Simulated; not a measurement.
Given:

```
FeS2
1.0
    7.67844     0.00000     0.00000
    3.83922     6.64972     0.00000
    3.83922    -2.21657     3.11167
Fe S
4 8
Cartesian
  0.00000   0.00000   0.00000
  5.75883   3.32486   0.00000
  1.91961   3.32486   0.00000
  3.83922   0.00000   0.00000
  3.83922   2.21657   0.45953
  4.85891  -0.58814   1.92232
 13.43677   4.50201   1.92232
  8.57885   2.73585   1.92232
 11.51766   2.21657   2.65215
 10.49796   5.02129   1.18935
  9.59855  -0.06886   1.18935
  6.77802   1.69729   1.18935
```

No spin polarisation.

Method: PBE, without spin-orbit coupling, earlier PAW set. Settings: 5×5×5 k-points, 0.05 eV Fermi–Dirac smearing.

**Question.** Predict the band gap.

**Answer.** 0.40 eV.

**Question.** Estimate the electron mass.

**Answer.** 0.37 mₑ (at Γ).

The cells carry an imposed strain or load. Effective masses come from finite differences of ±0.01 Å⁻¹. Whether these cells are dynamically stable was not tested. The final runs are not spin-polarised. The cell was made from FeS₂ (space group Pa-3, No. 205; non-magnetic) by this change: biaxial strain +0.48 %, plane normal [111], relaxed out of plane.
